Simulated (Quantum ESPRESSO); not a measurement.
Density of states of Zn₂P (Pn-3m, 6 atoms in the cell).

```
Zn2P
1.0
    5.29542     0.00000     0.00000
    0.00000     5.29542     0.00000
    0.00000     0.00000     5.29542
Zn P
4 2
Cartesian
  1.32386   3.97157   3.97157
  3.97157   3.97157   1.32386
  3.97157   1.32386   3.97157
  1.32386   1.32386   1.32386
  0.00000   0.00000   0.00000
  2.64771   2.64771   2.64771
```

Computed with PBEsol, GBRV 1.5 ultrasoft (PBESOL) pseudopotentials (plane waves; Quantum ESPRESSO).

SCF settings: ecutwfc = 50 Ry; ecutrho = 250 Ry; occupations = smearing; smearing = mp; degauss = 0.0147 Ry; potentials = {Zn: zn_pbesol_v1.uspp.F.UPF, P: p_pbesol_v1.5.uspp.F.UPF}; K_POINTS = automatic 5 5 5 0 0 0; conv_thr = 1e-11 Ry; mixing_beta = 0.7. Keys of the DOS step: nscf.calculation = nscf; nscf.verbosity = high; nscf.occupations = tetrahedra_lin; nscf.nbnd = 54; nscf.startingwfc = random; nscf.diago_thr_init = 1e-06; nscf.diagonalization = cg; nscf.K_POINTS = automatic 10 10 10 0 0 0; projwfc.x.filpdos = pdos; projwfc.x.DeltaE = 0.05 eV; projwfc.x.ngauss = 0; projwfc.x.degauss = 0.01 Ry.

The starting cell comes from a database of computed structures (which also holds hypothetical and non-ambient phases and stackings), without a prior relaxation at this level. The run gives no clean gap (levels at the Fermi energy touch, overlap or are partly filled at this smearing), which alone does not show that the compound is a metal.

Total DOS (both spins), as means of the tabulated values in each energy bin; the zero is the program's Fermi level or highest filled level, and the curve is cut to this window:

| E (eV) | states/eV/cell |
|---|---|
| -7.80 | 55.3 |
| -7.40 | 1.78 |
| -7.00 | 0.11 |
| -6.60 | 0.00 |
| -6.20 | 0.00 |
| -5.80 | 2.32 |
| -5.40 | 4.59 |
| -5.00 | 2.82 |
| -4.60 | 3.84 |
| -4.20 | 2.85 |
| -3.80 | 3.82 |
| -3.40 | 3.72 |
| -3.00 | 4.13 |
| -2.60 | 0.00 |
| -2.20 | 0.00 |
| -1.80 | 0.00 |
| -1.40 | 0.01 |
| -1.00 | 0.11 |
| -0.60 | 0.97 |
| -0.20 | 3.10 |
| 0.20 | 2.17 |
| 0.60 | 5.03 |
| 1.00 | 3.90 |
| 1.40 | 2.14 |
| 1.80 | 4.09 |
| 2.20 | 3.87 |

Around zero the curve holds about 3.7 states/eV/cell.
